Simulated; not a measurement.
**BeTe (I-4m2): band-edge transport data**

Data:

```
CELL_PARAMETERS angstrom
      0.00000     2.82534     2.72695
      2.82534     0.00000     2.72695
      2.82534     2.82534     0.00000
ATOMIC_POSITIONS crystal
  Be 0.00000 0.00000 0.00000
  Te 0.75000 0.75000 0.75000
```

Method: PBEsol with spin-orbit coupling, rigid bands (plane waves, PAW). Condition of this run: uniaxial stress zz = 2 GPa (compression positive) (the target of the relaxation). Cell: cell and atoms relaxed with PBEsol, then loaded as said.

| Item | Result |
|---|---|
| band gap | 1.28 eV |
| electron conductivity mass (300 K, dilute) | 0.27 (x), 0.27 (y), 1.45 (z) mₑ |
| hole conductivity mass (300 K, dilute) | 0.37 (x), 0.37 (y), 0.31 (z) mₑ |
| effective density of states N_c (300 K) | 8.1e18 cm⁻³ |
| effective density of states N_v (300 K) | 4.4e18 cm⁻³ |
| density-of-states mass, electrons | 0.47 mₑ |
| density-of-states mass, holes | 0.31 mₑ |
| Seebeck coefficient, n-type 1e19 cm⁻³, 300 K | -206 μV/K |
| best n-type power factor at 300 K for τ = 10 fs (best axis; densities from 1e16 to 1e21 cm⁻³ tried, whether or not they can be reached) | 7.5 μW/(cm·K²) at 3e20 cm⁻³ |
| Seebeck coefficient, p-type 1e19 cm⁻³, 300 K | 179 μV/K |
| best p-type power factor at 300 K for τ = 10 fs (best axis; densities from 1e16 to 1e21 cm⁻³ tried, whether or not they can be reached) | 4.6 μW/(cm·K²) at 1e20 cm⁻³ |

Rigid bands; masses and Seebeck coefficients take one relaxation time τ for all states and one kind of carrier; polarons and phonon drag are left out.
